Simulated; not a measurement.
**A computed series for Mg2Sn: response to strain**

Start from Mg2Sn (space group Fm-3m, No. 225; relaxed with 0.1 eV smearing).

```
CELL_PARAMETERS angstrom
      0.00000     3.40879     3.40879
      3.40879     0.00000     3.40879
      3.40879     3.40879     0.00000
ATOMIC_POSITIONS crystal
  Mg 0.25000 0.25000 0.25000
  Mg 0.75000 0.75000 0.75000
  Sn 0.00000 0.00000 0.00000
```

Cartesian axes are those of the cell as printed.

Strains are applied to the cell and any free atomic positions relax; under biaxial strain the out-of-plane vector relaxes too.

Calculations: PBE/PAW, spin-orbit coupling left out.

Notes on the quantities. in-plane stress: mean in-plane stress (compression positive).

| change | in-plane stress | shortest interatomic distance | ratio −ε⊥/ε∥ |
|---|---|---|---|
| base | – | 2.952 Å | – |
| biaxial strain −2.50 %, plane normal [111], relaxed out of plane | +2.5 GPa | 2.900 Å | 0.54 |
| biaxial strain −2.08 %, plane normal [111], relaxed out of plane | +2.0 GPa | 2.909 Å | 0.54 |
| biaxial strain −1.67 %, plane normal [111], relaxed out of plane | ___ | 2.917 Å | 0.53 |
| biaxial strain −1.25 %, plane normal [111], relaxed out of plane | +1.2 GPa | 2.926 Å | 0.53 |
| biaxial strain −0.83 %, plane normal [111], relaxed out of plane | +0.8 GPa | ___ | 0.52 |
| biaxial strain −0.42 %, plane normal [111], relaxed out of plane | +0.4 GPa | 2.943 Å | – |
| biaxial strain +0.42 %, plane normal [111], relaxed out of plane | -0.4 GPa | 2.950 Å | – |
| biaxial strain +1.25 %, plane normal [111], relaxed out of plane | -1.1 GPa | 2.946 Å | 0.51 |
| biaxial strain +2.50 %, plane normal [111], relaxed out of plane | -2.0 GPa | 2.941 Å | 0.50 |

Question: What belongs in the blanks?

Answer: 
- biaxial strain −1.67 %, plane normal [111], relaxed out of plane, in-plane stress: +1.6 GPa
- biaxial strain −0.83 %, plane normal [111], relaxed out of plane, shortest interatomic distance: 2.935 Å

Whether these cells are dynamically stable was not tested.
